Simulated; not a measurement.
# Cohesive energy of ZrTeSe (P4/nmm, No. 129; start mp-1120787) at several levels of theory

No measured value is used here.

### Question
Put these levels in order of the cohesive energy that they give for ZrTeSe (P4/nmm, No. 129; start mp-1120787), smallest first: LDA, PBEsol, r²SCAN.

### Answer
r²SCAN (4.33 eV/atom), PBEsol (4.92 eV/atom), LDA (5.46 eV/atom)

Unless a cell is named, each level is at its own relaxed cell (LDA 22.88, PBEsol 23.40, r²SCAN 25.50 Å³/atom).

Density-functional levels without +SOC have no spin–orbit coupling, which shifts binding energies of heavy elements. PBEsol, LDA, r²SCAN: the relaxation could not lower the start's symmetry, so the cell can be a saddle point above a distorted one. The free Zr atom used as reference has a moment of 2 μB in LDA, but 4 μB in PBEsol and r²SCAN, where the real atom's ground state is a triplet (2 μB), so part of the spread comes from the atom. r²SCAN's cell also has another shape (a = 4.61 Å, c = 7.21 Å) than PBEsol's (4.32 and 7.53 Å), so the levels don't compare one and the same geometry. Cutoffs differ between the levels. The program's density-functional and Hartree–Fock values are scalar-relativistic unless marked +SOC, with PAW data made under PBE.

A start named mp-… is a Materials Project structure, which can be a computed phase never made.
